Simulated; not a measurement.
The reference is an 8-atom supercell of Pt in the fcc (Cu type) structure (space group Fm-3m, No. 225; a = 3.970 Å) at its relaxed geometry.

The values are results of PBE (PAW, no spin-orbit coupling), earlier PAW set, not measurements.

Before the change:

Pressure: -0.1 GPa

Now apply this change: one H atom is added in an open site, starting 1.69 Å from the nearest host atom, atoms relaxed at fixed cell, starting from a slightly rattled geometry.

**Question.** What does the calculation give for the final site of the added atom, pressure and largest displacement of a host atom from its site in the perfect cell after the change?

**Answer.** The final site of the added atom is 6 Pt at 1.84–2.22 Å; the pressure increases by 6.7 GPa to 6.6 GPa; the largest displacement of a host atom from its site in the perfect cell is 0.03 Å.

In so small a cell the defect repeats every few ångströms: this is an ordered compound, not a dilute defect. The final runs are not spin-polarised. The defect cell is not spin-polarised.
